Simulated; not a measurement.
Carrier properties of AlN under load (space group F-43m)

Given:

```yaml
crystal:
  lattice:
    - [0.00000, 2.15880, 2.15880]
    - [2.15880, 0.00000, 2.15880]
    - [2.15880, 2.15880, 0.00000]
  atoms:
    - { symbol: Al, position: [0.00000, 0.00000, 0.00000] }
    - { symbol: N, position: [0.25000, 0.25000, 0.25000] }
```

These are PBE with spin-orbit coupling, rigid bands (plane waves, PAW) values and carry that method's errors. Condition of this run: hydrostatic pressure of 9 GPa (compression positive) (the target of the relaxation). Cell: cell and atoms relaxed with PBEsol, then loaded as said.

The band gap is 3.34 eV, the electron conductivity mass (300 K, dilute) is 0.38 mₑ and the hole conductivity mass (300 K, dilute) is 1.45 mₑ. The effective density of states N_c (300 K) is 1.7e19 cm⁻³ and the effective density of states N_v (300 K) is 5.8e20 cm⁻³. The density-of-states mass, electrons is 0.77 mₑ. The density-of-states mass, holes is 8.1 mₑ. The Seebeck coefficient, n-type 1e19 cm⁻³, 300 K comes out as -268 μV/K and the best n-type power factor at 300 K for τ = 10 fs (best axis; densities from 1e16 to 1e21 cm⁻³ tried, whether or not they can be reached) is 7.7 μW/(cm·K²) at 1e20 cm⁻³. The Seebeck coefficient, p-type 1e19 cm⁻³, 300 K is 548 μV/K.

Rigid bands; masses and Seebeck coefficients take one relaxation time τ for all states and one kind of carrier; polarons and phonon drag are left out. Geometry: cell and atoms relaxed with PBEsol.

AlN under load (space group F-43m) is not the form stable at room temperature and pressure; it is a metastable, high-pressure, high- or low-temperature or hypothetical form.
